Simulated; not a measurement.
Structure of amorphous Ti$_{10}$Si$_{12}$O$_{44}$ (periodic cell):

```
Ti5O22Si6
1.0
    9.82819     0.00000     0.00000
    0.00000     9.82819     0.00000
    0.00000     0.00000     9.82819
Ti Si O
10 12 44
Direct
  0.33844   0.02021   0.86505
  0.59707   0.62934   0.50510
  0.25228   0.64517   0.49970
  0.59083   0.83326   0.20919
  0.05099   0.04906   0.20534
  0.67117   0.40276   0.99509
  0.81890   0.76276   0.92673
  0.89272   0.46680   0.73466
  0.06257   0.26286   0.58263
  0.73044   0.30905   0.44283
  0.92720   0.97067   0.48900
  0.27010   0.28457   0.32674
  0.25293   0.77268   0.18884
  0.00093   0.02654   0.91370
  0.89617   0.45955   0.21913
  0.75891   0.01875   0.73355
  0.51556   0.20513   0.69432
  0.40360   0.72987   0.73829
  0.93915   0.64218   0.48514
  0.19200   0.48197   0.10953
  0.49731   0.14664   0.15005
  0.39471   0.45725   0.87929
  0.58457   0.01906   0.21176
  0.22479   0.30588   0.48657
  0.14932   0.18634   0.26915
  0.29481   0.77816   0.62013
  0.41410   0.21331   0.28046
  0.26603   0.43411   0.25171
  0.20282   0.64687   0.09253
  0.33879   0.58335   0.78843
  0.63312   0.11683   0.77620
  0.05198   0.35257   0.74162
  0.55492   0.70204   0.67527
  0.77787   0.49972   0.10831
  0.46241   0.33823   0.78332
  0.89714   0.08378   0.79906
  0.21765   0.73621   0.34675
  0.03294   0.43881   0.12540
  0.17000   0.91324   0.15838
  0.38356   0.10303   0.70453
  0.70710   0.77637   0.07803
  0.60596   0.25705   0.08828
  0.95819   0.80764   0.49947
  0.73882   0.86754   0.79863
  0.98179   0.11894   0.05006
  0.96294   0.87016   0.95836
  0.15584   0.02978   0.85806
  0.78288   0.00722   0.56790
  0.90027   0.61015   0.85179
  0.41956   0.57058   0.48111
  0.52360   0.51123   0.97132
  0.65974   0.46732   0.42023
  0.91565   0.00317   0.32620
  0.40148   0.84546   0.85740
  0.76136   0.38046   0.82934
  0.84694   0.31616   0.28961
  0.41659   0.78979   0.16922
  0.91802   0.58662   0.32768
  0.62692   0.76026   0.37941
  0.58224   0.23860   0.54766
  0.07835   0.57074   0.54529
  0.26937   0.40902   0.97962
  0.04103   0.07645   0.55317
  0.88195   0.32783   0.55742
  0.81462   0.59476   0.58746
  0.39936   0.09920   0.02300
```

Methods: PBE, scalar-relativistic without spin-orbit coupling; r2SCAN, scalar-relativistic without spin-orbit coupling. Neutral PBE cell, which sets geometry, pressure and energy: sampling: a 2×2×2 Γ-centred mesh; Fermi-Dirac width 0.02 eV; no spin polarisation.

Preparation: random packing, a CHGNet melt and quench, and a DFT relaxation. O atoms were pushed apart during the dynamics, to hinder bonds among them. The hot cell started wider than the set density and was brought back towards it in steps. It is the lowest in DFT energy of 2 quenches. It is a model cell: composition and starting density were chosen by hand, and all elements were melted together. No dispersion term was used. A short ab initio anneal came between quench and relaxation. Cooling ran many orders faster than in experiment, which tends to leave more defects and strain. One small periodic cell is one sample of the glass; other quenches scatter about these values. The volume was free in the relaxation, at fixed shape.

Q: Give the pressure, the energy against reference phases and the spacing of the highest filled and lowest empty levels.

A: 
The pressure on a 2×2×2 Γ-centred mesh comes out as 0.5 kbar and the largest force and stress component on that mesh (the relaxation ran on the zone centre alone) is 0.06 eV/Å and 2.9 GPa. The energy relative to alpha cristobalite + anatase TiO2 (lowest mix at this level among the phases computed, not always the ambient ones) is 123 meV/atom and the gap between localised states on a 2×2×2 Γ-centred mesh (PBE) is 3.14 eV. The gap between localised states at the zone centre (PBE) is 3.21 eV, the gap between localised states at the zone centre (r2SCAN) is 3.59 eV and the distance between the nearest levels spread over more than a fifth of the atoms or a third of the atoms of their main element (six at least) (PBE, zone centre) comes out as 3.75 eV.

Q: At PBE and the zone centre, how localised are the states just below and above the Fermi level (participation number: the atoms over which a state spreads)?

A: The highest filled state is spread over 5.8 atoms' worth, largest on O65, with weights by element (charge in smoothed Voronoi cells) O 0.94, Ti 0.05, Si 0.02. The lowest empty state is spread over 3.1 atoms' worth, largest on Ti9, with weights by element (charge in smoothed Voronoi cells) Ti 0.79, O 0.19, Si 0.01.

At PBE the levels at both edges of the gap are localised (band-tail or defect states), and the nearest spread-out levels lie 3.8 eV apart at the zone centre.

Bonds are counted up to Ti-Ti 3.12 Å, Ti-Si 2.78 Å, Ti-O 2.46 Å, Si-Si 2.60 Å, Si-O 1.90 Å, O-O 1.58 Å. Two cations that share two anions don't count as bonded, nor two that share one unless they lie closer than Ti-Ti 3.04 Å, Ti-Si 2.71 Å, Si-Si 2.38 Å.

Added carriers, by PBE, scalar-relativistic without spin-orbit coupling on the zone centre alone. Charged cells keep the cell fixed and stand in a uniform background, with no image correction, at a width of 0.01 eV; where the count is odd the moment is locked at 1 μB, unless the neutral cell bore moments. Each starts from the undistorted neutral geometry alone. PBE's self-interaction favours spread-out carriers, so it can miss traps that a hybrid finds.

Q: What happens at PBE when the cell takes an extra electron and the atoms relax?

A: Relaxation lowers the charged cell by 0.23 eV. The largest moves are O52 0.16 Å, O49 0.15 Å, O55 0.12 Å, Ti8 0.12 Å. The level that holds the added charge spreads over 5.7 atoms' worth, most on Ti10 (weight 0.30): a localised (trapped) carrier, which neighbours of that atom can share. No bond crosses its cut-off with a change of over 0.15 Å (metal-metal contacts aside). Made neutral again at that geometry, the cell lies +0.31 eV from the neutral start.

Q: What happens at PBE when the cell takes a hole and the atoms relax?

A: Relaxation lowers the charged cell by 0.25 eV. The largest moves are O52 0.48 Å, Ti8 0.23 Å, Ti9 0.20 Å, O55 0.20 Å. The level that was emptied spreads over 4.0 atoms' worth, most on O65 (weight 0.42): a localised (trapped) carrier, which neighbours of that atom can share. Bonds broken: Ti2-O65. Made neutral again at that geometry, the cell lies +0.85 eV from the neutral start.
